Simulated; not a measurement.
# Br on the (100) surface of germanium (p(2x2) alternately buckled dimers; a constructed slab, bottom: dihydride, held), one in a cell of 66 Å², started at the site 'over Ge at depth 1.6 Å'

Calculation: r2SCAN, at the PBE geometry (plane waves to 500 eV, PAW).

Model: 41-atom slab, 11.3 Å thick at the start with caps and adatoms under the adsorbate (thin: gaps and levels are the slab's own), 3x3x1 mesh, Fermi-Dirac 0.01 eV, dipole correction, single point; no symmetry held, on the structure that PBE left; spin-polarised, ending with about 0.3 μB a cell, a value that depends on the mesh; orders that need a larger cell were not tried, no spin-orbit, no U, no dispersion correction. The slab has partly filled levels at the Fermi level on its mesh, so no clear gap. The program's check for a lower electronic state was not made. At the end it is bonded to Ge. In PBE it is, or lies within 0.03 eV of, the lowest of the starts that converged; the order may differ at this level.

| Property | Result |
|---|---|
| adsorption energy against ½ Br2(g) at the same level | -1.75 eV |
| work function of the top face | 5.35 eV |
| change of the step from the bottom to the top vacuum level, against the clean slab | 0.66 eV |
| height of the binding atom over the mean of the host atoms within 0.3 Å of the top one | 1.562 Å |
| nearest host atoms of the binding atom | Ge at 2.39 Å, Ge at 3.93 Å, Ge at 3.94 Å |
| caution | the clean host was not checked against rearrangement in a larger or rattled cell |
| note | in the relaxation the adsorbate left its starting site by 2.2 Å |
| cost | around 40 core-minutes (rough) |

A negative adsorption energy means that the adsorbate is more stable on the surface than in its reference.
